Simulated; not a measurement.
Starting structure for F on the unreconstructed (110) surface of CoAl (top plane Al + Co), one in a 1x1 cell, started at the site 'hollow Al-Co-Co'.

```yaml
crystal:
  lattice:
    - [2.85195, 0.00000, 0.00000]
    - [0.00000, 4.03327, 0.00000]
    - [0.00000, 0.00000, 25.50000]
  atoms:
    - { symbol: Al, position: [0.00000, 0.50000, 0.37758] }
    - { symbol: Co, position: [0.50000, 0.00000, 0.38433] }
    - { symbol: Al, position: [0.00000, 0.00000, 0.46046] }
    - { symbol: Co, position: [0.50000, 0.50000, 0.46089] }
    - { symbol: Al, position: [0.00000, 0.50000, 0.53954] }
    - { symbol: Co, position: [0.50000, 0.00000, 0.53911] }
    - { symbol: Al, position: [0.00000, 0.00000, 0.62242] }
    - { symbol: Co, position: [0.50000, 0.50000, 0.61567] }
    - { symbol: F, position: [0.00000, 0.37500, 0.66242] }
```

The numbers are results of PBE (plane waves to 420 eV, PAW), not measurements.

Set-up: 9 atoms, 6.2 Å thick at the start under the adsorbate (thin: gaps and levels are the slab's own); mesh 10x8x1; 0.1 eV smearing; dipole correction on; 4 atoms held, the rest relaxed; symmetry of the start imposed; no spin, no spin-orbit, no U, no dispersion correction.

Question: Where do the atoms end up after relaxation, and how much energy is released?

Answer: the energy falls by 1.02 eV. Largest moves (Å, atoms counted from 1):

```json
[
 {"atom": "F9", "Δx": "0.00", "Δy": "-0.48", "Δz": "0.38"},
 {"atom": "Co8", "Δx": "0.00", "Δy": "0.12", "Δz": "-0.08"},
 {"atom": "Co6", "Δx": "0.00", "Δy": "0.01", "Δz": "0.04"},
 {"atom": "Al5", "Δx": "0.00", "Δy": "0.01", "Δz": "-0.03"}
]
```

Path of the relaxation:

```csv
step,E − E_final (eV),largest force component (eV/Å)
1,1.019,3.422
2,0.488,1.897
3,0.117,0.845
4,0.035,0.336
5,0.005,0.149
6,0.001,0.051
7,0.000,0.012
```
